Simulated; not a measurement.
## InP under a change: isotropic strain −3.98 %

The reference is InP in the wurtzite structure (space group P6_3mc, No. 186; a = 4.1487 Å, c = 6.8100 Å; a model cell, its experimental status unchecked).

Modification: the cell is scaled by 0.9602 in all directions, atoms relaxed at fixed cell.

Calculations: PBEsol (PAW, without spin-orbit coupling). Γ-centred 9×9×5 mesh, Fermi–Dirac width 0.05 eV.

```csv
quantity,base,changed,shift
volume per atom,25.38 Å³,22.47 Å³,-2.91 Å³
space group,P6_3mc (No. 186),P6_3mc (No. 186),–
energy relative to the base (free energy F),0 meV/atom,+87 meV/atom,+87 meV/atom
"pressure (mean of the normal stresses, compression positive)",0.00 GPa,10.72 GPa,+10.72 GPa
band gap,0.64 eV,1.30 eV,+0.66 eV
gap character,direct at Γ,direct at Γ,–
electron mass,"0.050 mₑ along c, 0.055 mₑ across (at Γ)","0.084 mₑ along c, 0.11 mₑ across (at Γ)",–
"valence-band top at Γ (three highest levels, from the VBM)","0.00, 0.00, -0.11 eV","0.00, 0.00, -0.14 eV",–
```

Cost of the whole job for the changed cell (relaxation, final SCF and bands): roughly 50 core-seconds.

Effective masses come from finite differences of ±0.01 Å⁻¹. No phonon test of stability was made. This is not the structure that InP has at room temperature and ambient pressure.
